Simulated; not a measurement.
Pressure series in Li2O2

The parent structure is Li₂O₂ (space group P6_3/mmc, No. 194; with O–O pairs, as in a peroxide).

Li2O2 is taken in the hexagonal space group P6₃/mmc (No. 194), Pearson symbol hP8. Lattice parameters: a = b = 3.161 Å, c = 7.690 Å, α = β = 90.00°, γ = 120.00°. Li1 on 2a has 6 O at 2.158 Å (octahedral). Li2 on 2c is surrounded by 6 O at 1.981 Å. O on 4f is surrounded by 1 O at 1.543 Å and 3 Li at 1.981 Å and 3 Li at 2.158 Å. (Neighbours: up to the widest gap in distance over summed covalent radii, below 1.35, at either atom; cation-cation and far metal-metal contacts left out.)

Cell and atoms are relaxed at each pressure.

All numbers come from PBE (PAW; 420 eV plane waves; without spin-orbit coupling).

Notes on the quantities. band gap: an upper bound: an edge found on the path is not a true extremum; the base alone; enthalpy: H = E + PV relative to the base's energy.

```json
[
 {"case": "base", "density": "2.29 g/cm³", "band gap": "2.11 eV", "enthalpy": "–"},
 {"case": "pressure −1 GPa", "density": "2.26 g/cm³", "band gap": "2.09 eV", "enthalpy": "-0.05 eV/atom"},
 {"case": "pressure 0.7 GPa", "density": "?", "band gap": "2.12 eV", "enthalpy": "+0.04 eV/atom"},
 {"case": "pressure 1.5 GPa", "density": "2.34 g/cm³", "band gap": "2.14 eV", "enthalpy": "+0.08 eV/atom"},
 {"case": "pressure 3 GPa", "density": "?", "band gap": "2.16 eV", "enthalpy": "+0.15 eV/atom"},
 {"case": "pressure 5 GPa", "density": "?", "band gap": "2.19 eV", "enthalpy": "+0.25 eV/atom"},
 {"case": "pressure 7.5 GPa", "density": "2.50 g/cm³", "band gap": "2.23 eV", "enthalpy": "+0.37 eV/atom"},
 {"case": "pressure 10 GPa", "density": "?", "band gap": "2.26 eV", "enthalpy": "+0.49 eV/atom"}
]
```

Q: What belongs in the blanks?

A: 
- pressure 0.7 GPa, density: 2.31 g/cm³
- pressure 3 GPa, density: 2.38 g/cm³
- pressure 5 GPa, density: 2.43 g/cm³
- pressure 10 GPa, density: 2.56 g/cm³

Load acts through the strain it causes; cell and atoms are relaxed under it. No phonon test of stability was made. No other phases were tried under pressure.
